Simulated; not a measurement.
## MgZnS₂ (model structure, started from the ScAlN2 type, P3m1, No. 156, 4 atoms in the cell): band gap by level of theory

No measured value is used here.

| level (code) | value (eV) |
|---|---|
| LDA | 2.28 (direct) |
| PBEsol | 2.39 (direct) |
| dielectric-dependent PBEsol hybrid | 3.84 (direct) |
| HSE06 | 3.71 (direct) |
| PBE0 | 4.38 (direct) |

Computed values are for a static lattice.  The dielectric-dependent PBEsol hybrid took an exact-exchange fraction of 0.197 (1/ε∞ as computed). Dielectric-dependent PBEsol hybrid, HSE06, PBE0: the gap is read on the k mesh or supercell of the run alone and can be too large. Values are at the PBEsol cell. Cutoffs and k meshes differ between the levels. The program's density-functional and Hartree–Fock values are scalar-relativistic unless marked +SOC, with PAW data made under PBE.

A model structure was made by putting elements into a prototype or built by hand; it is no filed structure, need not be a known phase, and can be a saddle point held by its symmetry.

The program is a code for electronic structure.
